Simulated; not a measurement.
Input for Hf 2H (hh) (in a parent form that need not be the stable one):

Input:
```yaml
crystal:
  lattice:
    - [3.1678384, 0.0, 0.0]
    - [-1.5839192, 2.7434285, 0.0]
    - [0.0, 0.0, 5.1730584]
  atoms:
    - { symbol: Hf, position: [0.0, 0.0, 0.0] }
    - { symbol: Hf, position: [0.3333333, 0.6666667, 0.5] }
basis:
  ecutwfc: 420
  ecutrho_ratio: 4
  xc_grid: 2
kpoints:
  mp_grid: { grid: [21, 21, 11] }
hamiltonian:
  xc: pbe
  dispersion: none
  pseudopotentials: { kind: paw }
scf:
  n_extra_bands: 16
  occupations: { method: fermi_dirac, width: 0.05 }
output:
  forces: true
  stress: true
relax:
  f_tol: 0.01
  max_steps: 60
  cell: { stress_tol: 0.03 }
```

Method: PBE (plane waves to 420 eV, PAW). No spin–orbit coupling. Its k-point mesh 21×21×11, Fermi–Dirac width 0.05 eV.

Task: Write the closing report of this run, without the band table and long remarks, to eight decimals at most.

Result: 
```
SCF converged after 6 iterations
Free energy (F): -31442.730563 eV
Harris-Foulkes:  -31442.730563 eV  (|F-HF|=3.64e-12)
Internal energy: -31442.717764 eV  (E = F + TS)
E sigma→0 (E₀):  -31442.724164 eV
Entropy (-TS):   -0.012799 eV (-6.399 meV/atom)
Fermi energy:    19.754844 eV
--- Per-component energies (eV) ---
  E_band       = 63.514472
  E_kinetic    = 847.917132
  E_local      = -10181.132607  (includes V_loc(G=0)·N_el)
  E_nonlocal   = -2488.745315
  E_hartree    = 4786.860807
  E_xc         = -600.132370
  E_vxc        = -532.257785  (∫ρ·V_xc dr)
  E_paw        = -13855.526550  (= ΣΔE_a)
  E_vpaw       = 2844.011435  (= ΣTr[D̂ρ^β])
  E_aug_tail   = -0.000002  (compensation charges beyond the density's cutoff)
  E_ewald      = -9951.958860
  E_smearing   = -0.012799  (= −TS)
  E_closure    = 0.000000  (closes the sum)
  Σ components = -31442.730563   (vs F -31442.730563, Δ=0.00e0)
--- Forces (eV/Å), atoms counted from 1 ---
  atom   1  Hf    0.00000000    0.00000000     0.00000000
  atom   2  Hf    0.00000000     0.00000000    0.00000000
  max |Σ_I F_I| component: 5.55e-17 eV/Å
--- Stress (GPa, compression-positive) ---
        0.015530      0.000000       0.000000
       0.000000       0.015530      0.000000
        0.000000      0.000000       0.015985
  P = ⅓ Tr σ = 0.0157 GPa (0.157 kbar)
--- Relaxed structure (3 steps of the walk, 3 accepted, 1 SCFs on fresh bases) ---
  F+E_penalty+E_count = -31442.73056316 eV   max|allowed force component| = 1.480e-16 eV/Å   (the final SCF, on the basis selected at the relaxed cell)
  cell:  # Å, volume = 45.0684 Å³
    - [3.20401360, 0.0, 0.0]
    - [-1.60200680, 2.77475717, 0.0]
    - [0.0, 0.0, 5.06936007]
  atoms:
    - { symbol: Hf, position: [0.0, 0.0, 0.0] }
    - { symbol: Hf, position: [0.33333333, 0.66666667, 0.5] }
```

Cost: around 100 core-seconds (rough).
